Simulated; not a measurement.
The parent structure is PtS$_{2}$ in the CdI2 type structure (space group P-3m1, No. 164; a = 3.5595 Å, c = 4.3825 Å; layered; relaxed with 0.1 eV smearing). At this level the layers sit much closer together than in real PtS$_{2}$, and the cell is metallic where the real crystal is a semiconductor. The stiffness along c is therefore that of this collapsed structure, well above the real crystal's. Axes: x lies along a and z along c of the hexagonal cell.

Calculations: PBEsol-D3(BJ), no spin-orbit coupling.

One thing is altered: uniaxial strain ε_zz = +1.00 %, all other strain components held at zero, atoms relaxed at fixed cell.

Q: Predict the stress tensor and what it implies for the stiffness.

A: Stress of the strained cell less that of the base (GPa, compression positive):
```
   -0.5     0.0     0.0
    0.0    -0.5     0.0
    0.0     0.0    -0.8
```

Then −Δσ_ii/ε with ε = 0.0100 gives relaxed-ion elastic constants: C33 ≈ 78 GPa, C13 ≈ 45 GPa and C23 ≈ 45 GPa.

No phonon test of stability was made. The final runs are not spin-polarised.
